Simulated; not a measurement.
**CaSe (rock salt type) under epitaxial strain on (001)**

In-plane vectors held, the normal and the atoms relaxed at PBE; strains carry about 0.1 % of mesh error. Materials are held in the type named, stable or not.

Levels used, each named beside its values: PBE (plane waves to 420 eV, PAW); r2SCAN (plane waves to 500 eV, PAW); PBE with spin-orbit coupling (plane waves to 420 eV, PAW); HSE06 (plane waves to 420 eV, PAW); HSE06 with spin-orbit coupling (plane waves to 420 eV, PAW). Geometries and values that name no level are of the first. Values not marked SOC have no spin–orbit coupling; PBE gaps are too small against experiment. HSE06 ran on meshes of its own (5×5×3, 4×4×3, 5×5×4); its edges and gaps are taken over the mesh and over extra points off it, mostly where PBE has its edges.

| in-plane lattice of | strain a1 (%) | strain a2 (%) | strain along the normal (%) | PBE gap (eV) | HSE06 gap (eV) | HSE06+SOC gap (eV) |
|---|---|---|---|---|---|---|
| CaS | -4.12 | -4.12 | +1.65 | 1.90 | 2.83 | 2.68 |
| CdSe | -3.71 | -3.71 | +1.48 | 1.92 | 2.85 | – |
| AgBr | -1.97 | -1.97 | +0.78 | 2.00 | 2.94 | – |
| NaBr | +1.35 | +1.35 | -0.46 | 2.12 | – | – |
| SrS | +1.67 | +1.67 | -0.57 | 2.13 | – | – |
| SnSe | +1.81 | +1.81 | -0.62 | 2.14 | 3.08 | 2.94 |
| PbSe | +4.39 | +4.39 | -1.52 | 2.20 | 3.14 | 3.00 |
